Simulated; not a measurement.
The slab is beta-cristobalite SiO2(111) with single silanols, 2x2 cell, lowest Si atoms H-capped and held; cell 10.3 x 10.3 Å at 60°; in-plane lattice constant set by hand; about 7 Å thick over the host's atoms, 24 atoms held. Method: PBE-D3(BJ) (plane waves to 420 eV, PAW). k mesh 1 x 1 x 1. The slab states were run without spin polarisation. A thicker slab, a larger cell or a denser mesh can move such energies by a tenth of an eV or more. All energies are electronic energies at 0 K, without vibrations. Each state was relaxed from one prepared geometry.

End state of this step: H2O attacks the fragment of TMB (once exchanged) and alkane forms. Atoms near the product:

```
atom     x (Å)  y (Å)   z (Å)
------  ------  -----  ------
Si(0)    5.131  9.056   7.636
Si(8)   10.350  9.029   7.653
Si(12)   7.451  4.502   7.596
Si(13)  10.058  6.015   6.647
O(17)    6.620  9.724   7.523
O(29)    6.006  5.220   7.486
O(35)   10.292  7.619   6.828
O(41)    8.591  5.609   7.233
O(48)    4.786  8.759   9.199
H(49)    4.172  9.391   9.630
O(50)    7.613  3.957   9.123
O(54)   10.236  8.812   9.268
H(55)    9.429  8.410   9.627
B(a0)    8.431  3.146   9.875
C(a5)    9.734  3.696  10.562
H(a6)    9.479  4.129  11.542
H(a7)   10.469  2.900  10.752
H(a8)   10.178  4.509   9.973
C(a9)    7.640  7.199  10.627
H(a10)   8.174  6.815   9.748
H(a11)   6.801  7.827  10.309
H(a12)   8.314  7.768  11.280
O(b0)    8.092  1.823  10.070
H(b1)    7.258  6.338  11.186
H(b2)    7.257  1.561   9.633
```

### Question
What energy does it take to move CH4 into the gas, one a cell, with the surface relaxed behind it, and what are its closest contacts before it leaves?

### Answer
0.22 eV. Its closest contacts to the rest of the cell: H(a10)...H(55) 2.03 Å, H(a12)...H(55) 2.09 Å, C(a9)...H(55) 2.38 Å.

Here TMB is trimethylboron. The cristobalite slab is an idealised model of a hydroxylated silica surface, not a relaxed bulk phase.
